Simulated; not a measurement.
A periodic model of amorphous carbon (C₁₂₉):

```yaml
crystal:
  lattice:
    - [11.13087, 0.50557, -0.12923]
    - [0.50557, 11.08095, 0.00106]
    - [-0.12923, 0.00106, 10.93987]
  atoms:
    - { symbol: C, position: [0.90778, 0.12529, 0.74949] }
    - { symbol: C, position: [0.12544, 0.23650, 0.54371] }
    - { symbol: C, position: [0.88265, 0.75491, 0.83419] }
    - { symbol: C, position: [0.42803, 0.29566, 0.17677] }
    - { symbol: C, position: [0.25357, 0.05790, 0.67840] }
    - { symbol: C, position: [0.79335, 0.79522, 0.91347] }
    - { symbol: C, position: [0.02454, 0.49123, 0.38664] }
    - { symbol: C, position: [0.40532, 0.57406, 0.44858] }
    - { symbol: C, position: [0.11757, 0.04106, 0.50084] }
    - { symbol: C, position: [0.44390, 0.62601, 0.71617] }
    - { symbol: C, position: [0.91080, 0.46745, 0.00622] }
    - { symbol: C, position: [0.19703, 0.53548, 0.75737] }
    - { symbol: C, position: [0.31020, 0.83212, 0.77387] }
    - { symbol: C, position: [0.90419, 0.01888, 0.82262] }
    - { symbol: C, position: [0.27419, 0.33884, 0.66253] }
    - { symbol: C, position: [0.43113, 0.50348, 0.74049] }
    - { symbol: C, position: [0.19320, 0.66291, 0.79081] }
    - { symbol: C, position: [0.24166, 0.34922, 0.06169] }
    - { symbol: C, position: [0.77285, 0.73071, 0.31459] }
    - { symbol: C, position: [0.03070, 0.02633, 0.59875] }
    - { symbol: C, position: [0.50290, 0.85941, 0.87120] }
    - { symbol: C, position: [0.82975, 0.01882, 0.93171] }
    - { symbol: C, position: [0.21315, 0.33579, 0.55069] }
    - { symbol: C, position: [0.00664, 0.18579, 0.02361] }
    - { symbol: C, position: [0.67460, 0.63897, 0.78546] }
    - { symbol: C, position: [0.78393, 0.52001, 0.02575] }
    - { symbol: C, position: [0.17721, 0.56513, 0.26668] }
    - { symbol: C, position: [0.06281, 0.64092, 0.25379] }
    - { symbol: C, position: [0.53906, 0.50333, 0.28900] }
    - { symbol: C, position: [0.31037, 0.44858, 0.74599] }
    - { symbol: C, position: [0.23537, 0.24585, 0.25483] }
    - { symbol: C, position: [0.37547, 0.06153, 0.98397] }
    - { symbol: C, position: [0.74108, 0.94794, 0.23256] }
    - { symbol: C, position: [0.40088, 0.91319, 0.82974] }
    - { symbol: C, position: [0.79794, 0.14419, 0.96693] }
    - { symbol: C, position: [0.58800, 0.62712, 0.09102] }
    - { symbol: C, position: [0.71843, 0.45196, 0.44280] }
    - { symbol: C, position: [0.01177, 0.63120, 0.72560] }
    - { symbol: C, position: [0.08652, 0.26477, 0.06110] }
    - { symbol: C, position: [0.26572, 0.73997, 0.86376] }
    - { symbol: C, position: [0.54160, 0.42590, 0.78714] }
    - { symbol: C, position: [0.22102, 0.03640, 0.27684] }
    - { symbol: C, position: [0.39144, 0.70276, 0.05877] }
    - { symbol: C, position: [0.15535, 0.47858, 0.36972] }
    - { symbol: C, position: [0.86088, 0.52044, 0.75456] }
    - { symbol: C, position: [0.69996, 0.62022, 0.02682] }
    - { symbol: C, position: [0.89625, 0.64234, 0.76574] }
    - { symbol: C, position: [0.23695, 0.86204, 0.56282] }
    - { symbol: C, position: [0.12104, 0.15562, 0.42993] }
    - { symbol: C, position: [0.01693, 0.07070, 0.07132] }
    - { symbol: C, position: [0.31265, 0.75358, 0.56733] }
    - { symbol: C, position: [0.36544, 0.04276, 0.86188] }
    - { symbol: C, position: [0.97178, 0.59331, 0.31765] }
    - { symbol: C, position: [0.65119, 0.33092, 0.97380] }
    - { symbol: C, position: [0.23750, 0.93028, 0.34942] }
    - { symbol: C, position: [0.03519, 0.96912, 0.11677] }
    - { symbol: C, position: [0.67648, 0.03563, 0.30790] }
    - { symbol: C, position: [0.86503, 0.35259, 0.99562] }
    - { symbol: C, position: [0.34725, 0.30638, 0.28230] }
    - { symbol: C, position: [0.95046, 0.12729, 0.63122] }
    - { symbol: C, position: [0.99709, 0.93014, 0.79089] }
    - { symbol: C, position: [0.34085, 0.88681, 0.27771] }
    - { symbol: C, position: [0.51056, 0.71800, 0.03248] }
    - { symbol: C, position: [0.97226, 0.44167, 0.73560] }
    - { symbol: C, position: [0.41871, 0.35073, 0.94525] }
    - { symbol: C, position: [0.05205, 0.75444, 0.20187] }
    - { symbol: C, position: [0.21791, 0.91961, 0.68647] }
    - { symbol: C, position: [0.89783, 0.34156, 0.51934] }
    - { symbol: C, position: [0.62150, 0.16352, 0.10702] }
    - { symbol: C, position: [0.92841, 0.43738, 0.43965] }
    - { symbol: C, position: [0.37164, 0.34099, 0.06158] }
    - { symbol: C, position: [0.18617, 0.11834, 0.58932] }
    - { symbol: C, position: [0.79562, 0.90687, 0.98894] }
    - { symbol: C, position: [0.77335, 0.89819, 0.11770] }
    - { symbol: C, position: [0.55271, 0.78903, 0.34123] }
    - { symbol: C, position: [0.99712, 0.80863, 0.82116] }
    - { symbol: C, position: [0.53770, 0.37049, 0.90406] }
    - { symbol: C, position: [0.63979, 0.73741, 0.67145] }
    - { symbol: C, position: [0.35898, 0.03160, 0.09145] }
    - { symbol: C, position: [0.66530, 0.81728, 0.58600] }
    - { symbol: C, position: [0.07779, 0.95025, 0.69396] }
    - { symbol: C, position: [0.31237, 0.99036, 0.19292] }
    - { symbol: C, position: [0.56838, 0.77902, 0.93849] }
    - { symbol: C, position: [0.29943, 0.25380, 0.76582] }
    - { symbol: C, position: [0.04574, 0.85805, 0.16139] }
    - { symbol: C, position: [0.69027, 0.32431, 0.62871] }
    - { symbol: C, position: [0.18298, 0.15215, 0.32322] }
    - { symbol: C, position: [0.28470, 0.70816, 0.98493] }
    - { symbol: C, position: [0.38810, 0.61418, 0.15492] }
    - { symbol: C, position: [0.81694, 0.51037, 0.40020] }
    - { symbol: C, position: [0.66647, 0.01468, 0.44408] }
    - { symbol: C, position: [0.69136, 0.71313, 0.91874] }
    - { symbol: C, position: [0.73552, 0.51380, 0.75284] }
    - { symbol: C, position: [0.44789, 0.82555, 0.30767] }
    - { symbol: C, position: [0.23955, 0.40706, 0.44122] }
    - { symbol: C, position: [0.67454, 0.88385, 0.48423] }
    - { symbol: C, position: [0.91927, 0.23774, 0.80650] }
    - { symbol: C, position: [0.36057, 0.38049, 0.37911] }
    - { symbol: C, position: [0.65586, 0.11534, 0.52310] }
    - { symbol: C, position: [0.74261, 0.39825, 0.01003] }
    - { symbol: C, position: [0.35611, 0.73064, 0.68398] }
    - { symbol: C, position: [0.07247, 0.51442, 0.72226] }
    - { symbol: C, position: [0.65478, 0.21091, 0.58731] }
    - { symbol: C, position: [0.61781, 0.12577, 0.22992] }
    - { symbol: C, position: [0.66746, 0.78366, 0.38816] }
    - { symbol: C, position: [0.84230, 0.61747, 0.33455] }
    - { symbol: C, position: [0.51317, 0.57084, 0.18319] }
    - { symbol: C, position: [0.10171, 0.59026, 0.01135] }
    - { symbol: C, position: [0.96981, 0.31411, 0.72720] }
    - { symbol: C, position: [0.98490, 0.25595, 0.59980] }
    - { symbol: C, position: [0.30859, 0.12119, 0.77222] }
    - { symbol: C, position: [0.20460, 0.63221, 0.05139] }
    - { symbol: C, position: [0.77189, 0.36282, 0.53322] }
    - { symbol: C, position: [0.03950, 0.49061, 0.00246] }
    - { symbol: C, position: [0.65940, 0.41774, 0.71973] }
    - { symbol: C, position: [0.33451, 0.34521, 0.84221] }
    - { symbol: C, position: [0.07869, 0.72121, 0.76574] }
    - { symbol: C, position: [0.34836, 0.66807, 0.47850] }
    - { symbol: C, position: [0.89690, 0.23281, 0.94220] }
    - { symbol: C, position: [0.68832, 0.19886, 0.00907] }
    - { symbol: C, position: [0.26262, 0.59443, 0.17556] }
    - { symbol: C, position: [0.55984, 0.66730, 0.72300] }
    - { symbol: C, position: [0.78482, 0.82640, 0.22914] }
    - { symbol: C, position: [0.53139, 0.21776, 0.18085] }
    - { symbol: C, position: [0.60100, 0.46050, 0.38916] }
    - { symbol: C, position: [0.19150, 0.92899, 0.46513] }
    - { symbol: C, position: [0.45889, 0.46731, 0.39221] }
    - { symbol: C, position: [0.12109, 0.38096, 0.01585] }
    - { symbol: C, position: [0.19390, 0.26120, 0.13899] }
```

Calculation: PBE, scalar-relativistic without spin-orbit coupling (plane waves to 420 eV, PAW). Neutral PBE cell, which sets geometry, pressure and energy: sampling: a 2×2×2 Γ-centred mesh; Fermi-Dirac width 0.05 eV; no spin polarisation.

The cell was melted and quenched by ab initio molecular dynamics and then relaxed. The hot cell started wider than the set density and was brought back towards it in steps. It is a model cell: composition and starting density were chosen by hand, and all elements were melted together. No dispersion term was used. Its density started from a set value of 1.91 and ended at 1.91 g/cm³. The quench (nominally 2800 K/ps over its main leg) was far faster than any real one, so the model tends to hold more defects than a real film. Values belong to this one cell and scatter from quench to quench. The volume was held where the preparation left it and the shape relaxed.

Give the pressure, the energy against reference phases and the spacing of the highest filled and lowest empty levels.


- Pressure on a 2×2×2 Γ-centred mesh: 1.5 kbar
- Largest force and stress component on that mesh (the relaxation ran on one k-point at (1/4, 1/4, 1/4)): 0.18 eV/Å and 0.2 GPa
- Energy relative to graphite (lowest mix at this level among the phases computed, not always the ambient ones): 774 meV/atom
- Gap on a 2×2×2 Γ-centred mesh (PBE): within the smearing (under twice its width)

At PBE and the zone centre, how localised are the states just below and above the Fermi level (participation number: the atoms over which a state spreads)?

The highest filled state is spread over 37.2 atoms' worth, largest on C27, with weights by element (charge in smoothed Voronoi cells) C 1.00. The lowest empty state is spread over 49.9 atoms' worth, largest on C81, with weights by element (charge in smoothed Voronoi cells) C 1.00.

The levels at the Fermi energy are partly filled. A closed spacing in one fast-quenched cell at PBE doesn't show the material to be a metal.

Cut-offs for bonds: C-C 1.78 Å.

A PBE run started with 1 μB on atoms that lack a bond or may hold spare charge lost its moments; other starts weren't tried.
